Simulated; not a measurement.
Starting structure for S on the 1x1 (0001) surface of hcp Co, ferromagnetic, one in a 2x1 cell, started at the site 'hollow Co-Co-Co'.

```yaml
crystal:
  lattice:
    - [4.98583, 0.00000, 0.00000]
    - [-1.24646, 2.15893, 0.00000]
    - [0.00000, 0.00000, 25.50000]
  atoms:
    - { symbol: Co, position: [0.33333, 0.33333, 0.38286] }
    - { symbol: Co, position: [0.83333, 0.33333, 0.38286] }
    - { symbol: Co, position: [0.16667, 0.66667, 0.45946] }
    - { symbol: Co, position: [0.66667, 0.66667, 0.45946] }
    - { symbol: Co, position: [0.33333, 0.33333, 0.54054] }
    - { symbol: Co, position: [0.83333, 0.33333, 0.54054] }
    - { symbol: Co, position: [0.16667, 0.66667, 0.61714] }
    - { symbol: Co, position: [0.66667, 0.66667, 0.61714] }
    - { symbol: S, position: [0.00000, 0.00000, 0.69086] }
```

Level of theory: PBE (plane waves to 420 eV, PAW).

Set-up: 9 atoms, 6.0 Å thick at the start under the adsorbate (thin: gaps and levels are the slab's own); mesh 7x14x1; 0.1 eV smearing; dipole correction on; 4 atoms held, the rest relaxed; symmetry of the start imposed; spin-polarised, no spin-orbit, no U, no dispersion correction. Held atoms (counted from 1): 1, 2, 3, 4.

Problem. Which atoms move most when this structure relaxes, how far, and what energy is gained?

Solution. the energy falls by 0.15 eV. The run ends with a moment of 12.7 μB a cell. At the end it is bonded to 3 Co. In PBE this state lies 0.06 eV over the lowest of the starts that converged ('bridge Co-Co (span 2.5 Å)'). Moves over a fifth of the largest (Å, atoms counted from 1):

| atom | Δx | Δy | Δz |
|---|---|---|---|
| S9 | -0.05 | -0.03 | -0.19 |
| Co5 | 0.00 | 0.00 | -0.05 |
| Co7 | 0.01 | 0.01 | 0.04 |

Path of the relaxation:

```csv
step,E − E_final (eV),largest force component (eV/Å)
1,0.150,1.188
2,0.082,0.915
3,0.008,0.338
4,0.001,0.091
5,0.000,0.015
```
